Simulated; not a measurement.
Start from MoTe2 in the 2H-MoS2 type structure (space group P6_3/mmc, No. 194; a = 3.434 Å, c = 13.330 Å; layered, stacked along the Cartesian z axis).

One thing is altered: cell and atoms relaxed at a pressure of 3 GPa.

Levels (PAW): PBEsol-D3(BJ) (420 eV, without spin-orbit coupling); r2SCAN (500 eV, scalar-relativistic without spin-orbit coupling); HSE06 (420 eV, spin-orbit coupling left out).

One geometry, relaxed with PBEsol-D3(BJ), under each level:

```tsv
level	band gap	lowest conduction level above the VBM at special points
PBEsol-D3(BJ)	0.10 eV	K 0.20 eV; H 0.88 eV; M 1.11 eV; L 1.16 eV
r2SCAN	0.29 eV	K 0.40 eV; H 1.04 eV; M 1.28 eV; L 1.31 eV
HSE06	0.53 eV	K 0.64 eV; H 1.40 eV; M 1.67 eV; Γ 3.39 eV
```

Single points use the geometry relaxed with PBEsol-D3(BJ). Their cutoffs differ, which shifts pressures a little. HSE06 gaps are upper bounds (no full band path). Spin-orbit coupling, missing from the scalar runs, can matter with Te. Load acts through the strain it causes; cell and atoms are relaxed under it. Whether these cells are dynamically stable was not tested. The D3 term's C6 switches between coordination references near this geometry, which can add small steps to energies. PBEsol-D3(BJ) makes this cell small: r2SCAN finds a pressure of about 12 GPa in it, not 3 GPa. The small gaps of MoTe2 here can therefore come from the over-compressed geometry as well as from the functional, and needn't be a property of the material at 3 GPa.
